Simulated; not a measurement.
## Effect of Cd on a Zn site, symmetric start on ZnSe

Take a 16-atom supercell of ZnSe in the zinc blende structure (space group F-43m, No. 216; a = 5.665 Å) at its relaxed geometry as the base.

Modification: a neutral Cd on a Zn site, symmetric start, atoms relaxed at fixed cell.

Level of theory: r2SCAN, no SOC. Settings: 4×4×4 k-points, 0.01 eV Fermi–Dirac smearing.

| quantity | base | changed | shift |
|---|---|---|---|
| pressure | 0.0 GPa | 2.1 GPa | +2.1 GPa |
| largest displacement of a host atom from its site in the perfect cell | – | 0.12 Å | – |
| mean distance from the defect site to its nearest host atoms | 2.45 Å | 2.57 Å | +0.12 Å |

Cost of the whole job for the changed cell (relaxation, final SCF and bands): roughly 10 core-minutes.

The cell is small, so the values are those of an ordered compound at a high defect concentration; dilute-limit values will differ. The defect started on the symmetric site and kept its symmetry, so it may sit on a saddle. Seeded moments were not kept for Cd on a Zn site. The defect cell is spin-polarised and ends with 0.0 μB.
